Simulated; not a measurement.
Several settings converged on the (001) slab of ZrS2 (cut from a parent of space group no. 164; 6 atoms in the cell)

```
CELL_PARAMETERS angstrom
      3.67098     0.00000     0.00000
     -1.83549     3.17916     0.00000
      0.00000     0.00000    22.75608
ATOMIC_POSITIONS crystal
  Zr 0.00000 0.00000 0.37174
  S  0.33333 0.66667 0.43587
  S  0.66667 0.33333 0.30761
  Zr 0.00000 0.00000 0.62826
  S  0.33333 0.66667 0.69239
  S  0.66667 0.33333 0.56413
```

Base method: PBE (plane waves, PAW).

Base settings: basis.ecutwfc = 420 eV; kpoints.mp_grid.grid = 7 7 1; hamiltonian.xc = pbe; hamiltonian.pseudopotentials = {kind: paw} (the program's default PAW files); scf.occupations.method = fermi_dirac; scf.occupations.width = 0.02 eV.

The count of work is k-points × plane waves × bands × iterations; it is no time. Core times come from one kind of shared machine, to one figure; runs under 30 s give none.

**The vacuum**

The mesh stays at the base's, so the ladder's end is converged at best in this setting alone.

Only quantities that move along the ladder and can be compared are tabulated.

```csv
vacuum between outermost atoms (Å),free energy less the last step's (meV/atom),largest difference of a force vector from the last step's (eV/Å),gap on the mesh (eV),count of work / last
3.0,5.18,0.082,0.897,0.30
4.0,-0.53,0.004,1.085,0.33
5.0,-0.27,0.002,1.103,0.40
6.0,-0.03,0.001,1.109,0.39
7.0,0.01,0.000,1.110,0.46
8.0,0.01,0.000,1.111,0.50
10.0,0.00,0.000,1.111,0.55
12.0,0.00,0.000,1.111,0.61
14.0,0.00,0.000,1.111,0.67
17.0,0.00,0.000,1.111,0.66
20.0,0.00,0.000,1.111,0.85
25.0,0.00,0.000,1.111,0.87
30.0,0.00,0.000,1.111,1.0
```

Smallest vacuum between outermost atoms (Å) that holds the forces within 0.01 eV/Å of the last step, with all finer ones: 4.0, at 0.33 of the last step's count of work; the step before is off by 0.082 eV/Å.

Smallest vacuum between outermost atoms (Å) that holds the free energy within 1 meV/atom of the last step, with all finer ones: 4.0, at 0.33 of the last step's count of work; the step before is off by 5.2 meV/atom.

Smallest vacuum between outermost atoms (Å) that holds the gap on the mesh within 0.02 eV of the last step, with all finer ones: 5.0, at 0.40 of the last step's count of work; the step before is off by 0.026 eV.

**The plane-wave cutoff**

The mesh stays at the base's, so the ladder's end is converged at best in this setting alone.

Only quantities that move along the ladder and can be compared are tabulated.

```tsv
basis.ecutwfc	free energy less the last step's (meV/atom)	largest difference of a force vector from the last step's (eV/Å)	gap on the mesh (eV)	count of work / last
210 eV	473.96	0.127	1.084	0.14
250 eV	111.41	0.070	1.100	0.16
295 eV	19.21	0.019	1.108	0.21
355 eV	2.08	0.003	1.110	0.28
420 eV	0.40	0.001	1.111	0.35
505 eV	0.10	0.000	1.111	0.47
630 eV	0.02	0.000	1.111	0.65
840 eV	0.00	0.000	1.111	1.0
```

Coarsest basis.ecutwfc that holds the free energy within 1 meV/atom of the last step, with all finer ones: 420 eV, at 0.35 of the last step's count of work; the step before is off by 2.1 meV/atom.

Coarsest basis.ecutwfc that holds the forces within 0.01 eV/Å of the last step, with all finer ones: 355 eV, at 0.28 of the last step's count of work; the step before is off by 0.019 eV/Å.

Coarsest basis.ecutwfc that holds the gap on the mesh within 0.01 eV of the last step, with all finer ones: 295 eV, at 0.21 of the last step's count of work; the step before is off by 0.011 eV.

**The depth of the relaxed slab**

On a (001) slab of ZrS2 (cut from a parent of space group no. 164; 3 atoms in the cell), and deeper slabs.

In this ladder: relax = atoms; relax.f_tol = 0.02 eV/Å.

PBE is run without a dispersion correction and hardly binds such layers to each other, so the spacing of the layers in the relaxed slabs is poorly fixed.

The mesh stays at the base's, so the ladder's end is converged at best in this setting alone.

Only quantities that move along the ladder and can be compared are tabulated.

```tsv
atoms	gap on the mesh (eV)	relaxation steps	core time / last (rough)
3	1.191	5	–
9	1.145	9	0.4
12	1.137	9	0.6
15	1.118	8	1
```

State of the gap on the mesh at the end of the ladder: still drifting one way, by 0.027 eV over the last two steps, so the last step is no safe reference.

On the base run: the starting cell has typed, rounded lattice constants, without a prior relaxation at this level. The slab is cut from that crystal, and its faces are unrelaxed. Its lattice was rescaled by up to half a per cent. Spin polarisation is off, which suits this closed-shell d0 compound: the cut runs between the layers and breaks no bonds. Another mesh or the band path of this cell gives a smaller gap, so this value is not converged in the mesh.

Keys are those of the program.
